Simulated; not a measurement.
# The (113) surface of silicon, 1 pair of surface atoms bonded, Ge on one of 4 atoms under the surface, H on every dangling bond (bottom of the slab: built like the top but without Ge, H on every dangling bond, free)

Level of theory: PBE (plane waves to 420 eV, PAW).

Model: 44-atom slab, 16.3 Å thick at the start with caps and adatoms, 4x5x1 mesh, Fermi-Dirac 0.025 eV, dipole correction, 4 atoms held, the rest relaxed; no symmetry held; no spin, no spin-orbit, no U. In PBE it is, or lies within 0.01 eV a 1x1 cell of, the lowest of the 3 structures of its composition computed so far; larger cells were not tried.

* **gap of the slab on its k-mesh**: 1.02 eV
* **highest filled level below the top vacuum level**: 4.80 eV
* **energy released by relaxation (whole cell, both faces, from a start with the surface pairs already drawn together)**: 1.01 eV
* **cost**: roughly 10 core-minutes
